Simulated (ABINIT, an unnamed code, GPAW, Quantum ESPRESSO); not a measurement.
LaCu₂ (P6/mmm, 3 atoms in the cell) computed with different codes at matched settings

Self-consistent single point.

```
CELL_PARAMETERS angstrom
      4.30029     0.00000     0.00000
     -2.15015     3.72416     0.00000
      0.00000     0.00000     3.85096
ATOMIC_POSITIONS crystal
  La 0.00000 0.00000 0.00000
  Cu 0.33333 0.66667 0.50000
  Cu 0.66667 0.33333 0.50000
```

All programs got the same cell, k-point mesh and kind of occupations (in the unnamed code's words: kpoints.mp_grid.grid = 9 9 9; scf.occupations.method = fermi_dirac; scf.occupations.width = 0.05 eV); potentials, basis and cutoffs are each program's usual ones.

| code | model | pressure (GPa) | cutoff |
|---|---|---|---|
| ABINIT | LDA (PW92), PAW (JTH v2.0 LDA PAW) | -5.43 | 30 Ha |
| Quantum ESPRESSO | LDA (PZ), GBRV 1.5 ultrasoft (LDA) pseudopotentials | -5.74 | 50 Ry |
| GPAW | LDA (Perdew-Wang 92), GPAW PAW datasets LDA (gpaw-data 1.0.1) | -5.21 | 850 eV |
| unnamed code | LDA (PW92), PAW files made with PBE | -5.39 | default |

The spread over the programs that give each value: pressure within 0.53 GPa.

The starting cell comes from a database of computed structures (which also holds hypothetical and non-ambient phases and stackings), without a prior relaxation at this level. On the unnamed code's run: Spin polarisation is off. In the base run, with a pressure of about -5 GPa the cell is away from its equilibrium volume at this level.

Problem. Why do the programs differ, and what cannot be compared?

Solution. Differences of this kind can come from the potentials, where these differ, and from what each basis and cutoff leave unconverged. The valence holds different numbers of electrons (ABINIT 49, Quantum ESPRESSO 49, GPAW 33, the unnamed code 49). The zero of total energies and Fermi levels follows the potentials and each program's conventions, so they are not compared here. The unnamed code's pressure is given at a fixed set of plane waves, as the other plane-wave codes print theirs; with its correction for the finite basis it is -5.35 GPa. The same LDA comes in different parametrisations, which differ slightly.

Left out of this page: Elk and FLEUR (not drawn, or without a comparable value).

Keys are those of the unnamed code.
